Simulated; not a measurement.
```
CELL_PARAMETERS angstrom
      4.42790     0.00000     0.00000
      0.00000     6.25722     0.00000
      0.00000     0.00000    35.17898
ATOMIC_POSITIONS crystal
  Ga 0.00000 0.97917 0.99804
  Sb 0.50000 0.22283 0.00080
  Ga 0.50000 0.47240 0.06243
  Sb 0.00000 0.72100 0.06026
  Ga 0.00000 0.97257 0.12285
  Sb 0.50000 0.22162 0.12433
  Ga 0.50000 0.47327 0.18623
  Sb 0.00000 0.72235 0.18562
  Ga 0.00000 0.97274 0.24821
  Sb 0.50000 0.22190 0.24821
  Ga 0.50000 0.47327 0.31018
  Sb 0.00000 0.72235 0.31079
  Ga 0.00000 0.97257 0.37356
  Sb 0.50000 0.22162 0.37208
  Ga 0.50000 0.47240 0.43399
  Sb 0.00000 0.72100 0.43616
  Ga 0.00000 0.97917 0.49837
  Sb 0.50000 0.22283 0.49562
  Hg 0.50000 0.51101 0.55494
  Se 0.00000 0.77934 0.55916
  Hg 0.00000 0.04611 0.62264
  Se 0.50000 0.29198 0.62257
  Hg 0.50000 0.53900 0.68585
  Se 0.00000 0.78862 0.68481
  Hg 0.00000 0.03591 0.74821
  Se 0.50000 0.28694 0.74821
  Hg 0.50000 0.53900 0.81057
  Se 0.00000 0.78862 0.81160
  Hg 0.00000 0.04611 0.87377
  Se 0.50000 0.29198 0.87384
  Hg 0.50000 0.51101 0.94147
  Se 0.00000 0.77934 0.93726
```

The numbers are results of PBE (plane waves to 420 eV, PAW), not measurements. No spin–orbit coupling; with elements this heavy it can move edges by tenths of an eV. Its k-point mesh 7×5×1, Fermi–Dirac width 0.01 eV.

This cell holds two materials in layers. Name them, and give its gap.

A (110) superlattice of 9 layers of GaSb and 7 of HgSe (both in the zinc blende type), in-plane lattice that of HgSe; the cell holds Ga9Sb9Hg7Se7.
- strain of bulk GaSb held on this lattice, in plane and along the normal: +0.76 and +0.68 %, then -0.34 %
- PBE gap of the superlattice over the mesh and listed points off it: under 0.05 eV
